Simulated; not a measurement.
**(AlAs)6/(InAs)6 zinc blende (001) superlattice on InAs +1.0%**

A (001) superlattice of 6 double layers of AlAs and 6 of InAs (both in the zinc blende type), in-plane lattice that of InAs strained by +1 %; the cell holds Al6As12In6.

Level of theory: PBE (plane waves to 420 eV, PAW). Spin–orbit coupling is left out; PBE gaps are too small against experiment. Its k-point mesh 7×7×1, Fermi–Dirac width 0.01 eV.

```
Property                                                                                 Value
-----------------------------------------------------------------------  ---------------------
period                                                                                 33.85 Å
in-plane lattice vector                                                                4.422 Å
strain of bulk AlAs held on this lattice, in plane and along the normal  +9.15 %, then -9.63 %
strain of bulk InAs held on this lattice, in plane and along the normal  +1.07 %, then -1.23 %
PBE gap of the superlattice over the mesh and listed points off it               under 0.05 eV
```

```xyz
24
Lattice="4.4215 0.0000 0.0000 0.0000 4.4215 0.0000 0.0000 0.0000 33.8512" Properties=species:S:1:pos:R:3 pbc="T T T"
Al     0.0000     0.0000     0.1026
As     2.2108     0.0000     1.3968
Al     2.2108     2.2108     2.6901
As     0.0000     2.2108     3.9856
Al     0.0000     0.0000     5.2792
As     2.2108     0.0000     6.5733
Al     2.2108     2.2108     7.8673
As     0.0000     2.2108     9.1609
Al     0.0000     0.0000    10.4564
As     2.2108     0.0000    11.7497
Al     2.2108     2.2108    13.0439
As     0.0000     2.2108    14.3185
In     0.0000     0.0000    15.8604
As     2.2108     0.0000    17.3863
In     2.2108     2.2108    18.9142
As     0.0000     2.2108    20.4417
In     0.0000     0.0000    21.9704
As     2.2108     0.0000    23.4989
In     2.2108     2.2108    25.0273
As     0.0000     2.2108    26.5560
In     0.0000     0.0000    28.0835
As     2.2108     0.0000    29.6114
In     2.2108     2.2108    31.1373
As     0.0000     2.2108    32.6792
```
